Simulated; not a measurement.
Start from ZrSe2 in the CdI2 type structure (space group P-3m1, No. 164; layered, stacked along the Cartesian z axis).

```
CELL_PARAMETERS angstrom
      3.73508     0.00000     0.00000
     -1.86754     3.23467     0.00000
      0.00000     0.00000     6.03154
ATOMIC_POSITIONS crystal
  Zr 0.00000 0.00000 0.00000
  Se 0.33333 0.66667 0.26507
  Se 0.66667 0.33333 0.73493
```

Cartesian axes are those of the cell as printed.

The values are results of PBE-D3(BJ) (PAW, spin-orbit coupling left out), not measurements.

Strains are applied to the cell and any free atomic positions relax.

One change was made to it. Results:

The largest internal atomic displacement amounts to 0.017 Å; the energy stays essentially unchanged; the pressure (mean of the normal stresses, compression positive) is still 0.0 GPa.

What was done to the base?
A) tensor shear ε_xz = +1.71 %
B) tensor shear ε_xz = +1.43 %
C) tensor shear ε_xz = +0.57 %

C, tensor shear ε_xz = +0.57 %. For comparison, the largest internal atomic displacement in the other runs: tensor shear ε_xz = +1.43 % gives 0.042 Å; tensor shear ε_xz = +1.71 % gives 0.051 Å.

Stability against distortions was not tested. The final runs are not spin-polarised.
